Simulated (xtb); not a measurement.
xtb 6.7.1, GFN1-xTB: Ni(NMe2)(SH)(OH2)2 (C[N](C)[Ni](<-[OH2])(<-[OH2])[SH]), charge 0, multiplicity 3, 18 atoms. The geometry is a generated start, not checked to be a minimum at this level.

```yaml
run_flags: --grad
method: GFN1-xTB
"--acc": 1 (default)
"--etemp (K)": 300 (default)
basis_functions: 62
valence_electrons: 52
```

```xyz
18

Ni    -0.3795    -0.3885     0.8035
N      0.6423     0.1298    -0.6931
C      1.7437     1.0494    -0.5703
C      0.5716    -0.4212    -2.0192
H      2.6956     0.5620    -0.8266
H      1.6162     1.8992    -1.2592
H      1.8141     1.4296     0.4505
H      0.3798     0.3720    -2.7589
H      1.5196    -0.9055    -2.2964
H     -0.2246    -1.1629    -2.0881
S      0.0733    -2.1767     2.0080
H      0.9056    -1.4434     2.7398
O     -2.5740    -0.8443     0.4068
H     -2.5753    -1.6258     0.9795
H     -2.5753    -1.1659    -0.5015
O     -0.9383     1.3546     2.0338
H     -1.8876     1.2149     2.1220
H     -0.8072     2.1227     1.4693
```

Charge 0 and multiplicity 3 are set for this test and not shown to be the ground state. GFN-xTB has no spin term: --uhf 2 sets the occupations alone.

One run each on 1 thread. Values of broydamp tried: 0.02, 0.05, 0.1, 0.2, 0.4 (default), 0.6, 0.8, 1.

**Question.** How does the count of SCC iterations change with broydamp, and where is it least?

**Answer.** Fewest SCC iterations, within one of each other: 0.2 with 13, 0.4 (default) with 13, 0.6 with 13, 0.8 with 14. The count rises to 37 at 0.02. All converge to one solution.

```
broydamp       SCC iterations            end
-------------  --------------  -------------
0.02                       37  same solution
0.05                       23  same solution
0.1                        17  same solution
0.2                        13  same solution
0.4 (default)              13  same solution
0.6                        13  same solution
0.8                        14  same solution
1                          17  same solution
```
